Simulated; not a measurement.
## How the formation enthalpy of HgSe (model structure, started from the WC type, P-6m2, No. 187, 2 atoms in the cell) moves with the method

No measured value is used here.

```csv
level (code),value (eV/atom)
PBE,0.109
PBEsol,0.062
PBE-D3(BJ),0.078
```

Density-functional levels without +SOC have no spin–orbit coupling, which shifts binding energies of heavy elements. PBE, PBEsol, PBE-D3(BJ): an element's reference phase differs from the standard state of thermochemical tables. Each level is taken at its own relaxed cell. The program's density-functional and Hartree–Fock values are scalar-relativistic unless marked +SOC, with PAW data made under PBE.

A model structure was made by putting elements into a prototype or built by hand; it is no filed structure, need not be a known phase, and can be a saddle point held by its symmetry.

The program is an electronic-structure code.
